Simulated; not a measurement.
A working input for HfRh₃ (Pm-3m, 4 atoms in the cell) (DFT, PBEsol, plane waves, default PAW files made with PBE):

Input:
```yaml
crystal:
  lattice:
    - [3.911000, 0.000000, 0.000000]
    - [0.000000, 3.911000, 0.000000]
    - [0.000000, 0.000000, 3.911000]
  atoms:
    - { symbol: Rh, position_ang: [0.000000, 1.955500, 1.955500] }
    - { symbol: Rh, position_ang: [1.955500, 0.000000, 1.955500] }
    - { symbol: Rh, position_ang: [1.955500, 1.955500, 0.000000] }
    - { symbol: Hf, position_ang: [0.000000, 0.000000, 0.000000] }
kpoints:
  mp_grid:
    grid: [11, 11, 11]
hamiltonian:
  xc: pbesol
  pseudopotentials:
    kind: paw
scf:
  occupations:
    method: cold
    width: 0.1 eV
output:
  forces: true
  eigenvalues: true
  stress: true
```

The run converged in 8 iterations: free energy E − TS (on the zero of these files) -34617.1804 eV; Fermi level (on the code's own zero) 22.34 eV; pressure -2.97 GPa. Each of these slips is then made, one at a time:

(1)
```diff
+  max_iter: 3
```

(2) The atoms' positions are scaled along with the cell, so their fractional coordinates stay the same:
```diff
-    - [3.911000, 0.000000, 0.000000]
-    - [0.000000, 3.911000, 0.000000]
-    - [0.000000, 0.000000, 3.911000]
+    - [2.069612, 0.000000, 0.000000]
+    - [0.000000, 2.069612, 0.000000]
+    - [0.000000, 0.000000, 2.069612]
```

What happens in each case?


(1) An iteration limit that is too low. The run ended unconverged after 3 iterations.
```
did not converge after 3 iterations: dr2 = 1.41e-3 (threshold 1.00e-7), under the density mixer `msr1`, which `scf.mixing.algorithm: auto` chose by the deck's other keys (type `scf.mixing.algorithm: msr1` to keep it); raise `scf.max_iter`, which need not help a stalled SCF, or adjust the mixing (`scf.mixing`) or, under a smearing, its width (`scf.o [...]
```

(2) Cell lengths in the wrong unit (bohr against Å). The run converged in 10 iterations without an error; against the sound input the free energy rises by 208 eV/atom and the pressure goes from -2.97 to 28730 GPa. With atoms this close, PAW files with frozen cores are far outside their range, so these two figures show only that the cell is wrong.

The starting cell comes from a database of published, mostly measured structures (it also holds non-ambient and calculated ones), without a prior relaxation at this level. Spin polarisation is off. The program's pressure includes its estimate of the finite-basis (Pulay) stress.

Left out of this page: 2 runs of the series outside the window shown, repeating another row's setting, or not comparable; 1 run of the series held back from this collection.
